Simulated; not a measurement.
# LaAlO3: response to strain

Start from LaAlO3 (space group R-3c, No. 167).

```xyz
10
Lattice="2.6767 1.5454 4.3494 -2.6767 1.5454 4.3494 0.0000 -3.0908 4.3494" Properties=species:S:1:pos:R:3 pbc="T T T"
La     0.0000     0.0000     3.2621
La     0.0000     0.0000     9.7862
Al     0.0000     0.0000     0.0000
Al     0.0000     0.0000     6.5241
O      0.1929     1.5454     7.6115
O     -1.4348    -0.6056     7.6115
O      1.2419    -0.9398     7.6115
O     -0.1929    -1.5454     5.4368
O      1.4348     0.6056     5.4368
O     -1.2419     0.9398     5.4368
```

Cartesian axes are those of the cell as printed.

Strains are applied to the cell and any free atomic positions relax; under biaxial strain the out-of-plane vector relaxes too.

The values are results of Kohn–Sham DFT with the PBEsol functional, run with PAW and 420 eV plane waves, no SOC, not measurements.

Candidates:
(a) strain tensor (xx, yy, zz, yz, xz, xy) = (−2.56, +0.03, +0.38, −1.06, +0.57, +1.22) %
(b) biaxial strain −0.81 %, plane normal [001], relaxed out of plane
(c) uniaxial strain ε_xx = +2.33 %

Base values:

The band gap is 3.94 eV.

Q: Order them by band gap, lowest first.

A: (c) uniaxial strain ε_xx = +2.33 % (3.71 eV), (a) strain tensor (xx, yy, zz, yz, xz, xy) = (−2.56, +0.03, +0.38, −1.06, +0.57, +1.22) % (3.75 eV), (b) biaxial strain −0.81 %, plane normal [001], relaxed out of plane (3.88 eV)

No phonon test of stability was made.
